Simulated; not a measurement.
A geometry from early in the relaxation of the (100) surface of rock-salt TiN, Nb on half the Ti sites of the top plane, c(2x2) (bottom of the slab: a bare face, its two planes held).

```
CELL_PARAMETERS angstrom
      3.00301     3.00301     0.00000
     -3.00301     3.00301     0.00000
      0.00000     0.00000    27.00000
ATOMIC_POSITIONS crystal
  N  0.00000 0.00000 0.30316
  N  0.50000 0.50000 0.30316
  Ti 0.50000 0.00000 0.30316
  Ti 0.00000 0.50000 0.30316
  N  0.50000 0.00000 0.38181
  N  0.00000 0.50000 0.38181
  Ti 0.00000 0.00000 0.38181
  Ti 0.50000 0.50000 0.38181
  N  0.00000 0.00000 0.46045
  N  0.50000 0.50000 0.46045
  Ti 0.50000 0.00000 0.46045
  Ti 0.00000 0.50000 0.46045
  N  0.50000 0.00000 0.53910
  N  0.00000 0.50000 0.53910
  Ti 0.00000 0.00000 0.53910
  Ti 0.50000 0.50000 0.53910
  N  0.00000 0.00000 0.61775
  N  0.50000 0.50000 0.61775
  Ti 0.50000 0.00000 0.61775
  Ti 0.00000 0.50000 0.61775
  N  0.50000 0.00000 0.69684
  N  0.00000 0.50000 0.69684
  Nb 0.00000 0.00000 0.69684
  Ti 0.50000 0.50000 0.69684
```

Slab: 24 atoms, 10.6 Å thick at the start with caps and adatoms (thin: gaps and levels are the slab's own); k 9x9x1, smearing 0.1 eV, dipole-corrected; one frame; held to the start's symmetry, so lower structures may exist; no spin, no spin-orbit, no U.

Question: Which of the free atoms feel forces over three tenths of the largest in PBE run with an electronic-structure code, and what are they? Held atoms (counted from 1): 1, 2, 3, 4, 5, 6, 7, 8.

Answer: 

```json
[
 {"atom": "Nb23", "Fx (eV/Å)": "0.00", "Fy": "0.00", "Fz": "-2.14"},
 {"atom": "Ti24", "Fx (eV/Å)": "0.00", "Fy": "0.00", "Fz": "-1.80"},
 {"atom": "N21", "Fx (eV/Å)": "0.00", "Fy": "0.00", "Fz": "1.45"},
 {"atom": "N22", "Fx (eV/Å)": "0.00", "Fy": "0.00", "Fz": "1.45"},
 {"atom": "N18", "Fx (eV/Å)": "0.00", "Fy": "0.00", "Fz": "0.87"}
]
```
